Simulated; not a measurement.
## ScCuO2 (space group P6_3/mmc, No. 194)

Space group P6₃/mmc (No. 194); a = b = 3.203 Å, c = 11.284 Å, α = β = 90.00°, γ = 120.00°

| atom | site | symmetry | x | y | z |
|---|---|---|---|---|---|
| Cu | 2c | -6m2 | 0.3333 | 0.6667 | 0.2500 |
| Sc | 2a | -3m. | 0.0000 | 0.0000 | 0.0000 |
| O | 4f | 3m. | 0.3333 | 0.6667 | 0.0895 |

Computed with PBEsol (plane waves to 420 eV, PAW, no SOC). k-mesh 12×12×3 (Γ-centred); smearing 0.05 eV (Fermi–Dirac).

```json
{
  "volume_per_atom": "12.53 Å³",
  "density": "4.65 g/cm³",
  "band_gap": "2.33 eV, direct at M",
  "total_energy": "-2456.592 eV/atom (σ→0; compares only within this code and set-up)"
}
```

No phonon test of stability was made. No Hubbard U is applied. The final runs are not spin-polarised.

The program is a first-principles code.
